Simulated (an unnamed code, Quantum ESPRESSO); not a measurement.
A Quantum ESPRESSO input for a relaxation of cell and atoms of TiNi (Pm-3m, 2 atoms in the cell) (DFT, LDA (PZ), plane waves, GBRV 1.5 ultrasoft (LDA) pseudopotentials):

```fortran
&control
  calculation = 'vc-relax',
  outdir = './work',
  pseudo_dir = './',
/
&system
  ibrav = 0,
  nat = 2,
  ntyp = 2,
  ecutwfc = 50,
  ecutrho = 400,
  occupations = 'smearing',
  smearing = 'gauss',
  degauss = 0.0073499,
/
&electrons
  conv_thr = 1.0e-11,
  mixing_beta = 0.7,
/
&ions
/
&cell
/
ATOMIC_SPECIES
Ti    47.8670  ti_lda_v1.4.uspp.F.UPF
Ni    58.6934  ni_lda_v1.4.uspp.F.UPF
ATOMIC_POSITIONS crystal
Ti    0.5000000000    0.5000000000    0.5000000000
Ni    0.0000000000    0.0000000000    0.0000000000
K_POINTS automatic
9 9 9  0 0 0
CELL_PARAMETERS angstrom
   2.9608790000     0.0000000000     0.0000000000
   0.0000000000     2.9608790000     0.0000000000
   0.0000000000     0.0000000000     2.9608790000
```

Write the same calculation as an input for the unnamed code.

One input that does it (others would too):

Unnamed-code input:
```yaml
# TiNi
crystal:
  lattice:
    - [2.960879, 0.000000, 0.000000]
    - [0.000000, 2.960879, 0.000000]
    - [0.000000, 0.000000, 2.960879]
  atoms:
    - { symbol: Ti, position_ang: [1.480439, 1.480439, 1.480439] }
    - { symbol: Ni, position_ang: [0.000000, 0.000000, 0.000000] }
basis:
  ecutwfc: 420.0 eV
kpoints:
  mp_grid: { grid: [9, 9, 9] }
hamiltonian:
  xc: lda
  pseudopotentials: { paw: { folder: ./paw }, kind: paw }
scf:
  occupations: { method: gaussian, width: 0.1 eV }
relax:
  cell: {}
output:
  forces: true
  eigenvalues: true
  stress: true
```

Basis, cutoffs, solver keys and any potentials are the target program's own. This input uses DFT, LDA (PW92), plane waves, PAW files made with PBE. LDA parametrisations can differ slightly between programs.

The starting cell comes from a database of computed structures (which also holds hypothetical and non-ambient phases and stackings), without a prior relaxation at this level. Its lattice was rescaled by a random factor within 2.5 % of one.
